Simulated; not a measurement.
# Point defect Ta interstitial in epsilon TaN

All values below come from PBE, PAW (plane waves to 420 eV). Cell and caveats: 72-site cell; 4×4×4 Γ-centred k-points; start: void with 4Ta nearest; no spin–orbit coupling; not converged in cell size; the relaxation kept the symmetry of the starting site; flagged in the runs: a host that isn't quite at rest in this cell.

Neighbours after relaxation, in Å: of the Ta atom: N 2.23, N 2.23, N 2.23, N 2.23.

Formation energies E_f are those of the neutral cell. Chemical conditions: N-richest allowed (Δμ(Ta) = -1.66 eV, bounded by Ta3N5 (Cmcm); only phases computed here count, gases as isolated molecules at 0 K); Ta-richest allowed (Δμ(Ta) = -0.41 eV, bounded by Ta2N (P-31m); only phases computed here count, gases as isolated molecules at 0 K). Reference phases: Ta: bcc Ta.

The name describes the start; the neighbours show where the atoms ended.

```
charge         moment (μB)  point group  largest move off a lattice site (Å)  E_f, N-richest allowed (eV)  E_f, Ta-richest allowed (eV)
------  ------------------  -----------  -----------------------------------  ---------------------------  ----------------------------
0       not spin-polarised          C2v                                 0.51                        12.79                         11.54
```

Point groups are those of the whole cell at tolerances of 0.03 and 0.1 Å ("near" where only the looser one holds); none is given for unsettled states.

No other site or start that was run ended lower by more than 0.1 eV.

Flagged in the runs: a host that isn't quite at rest in this cell.
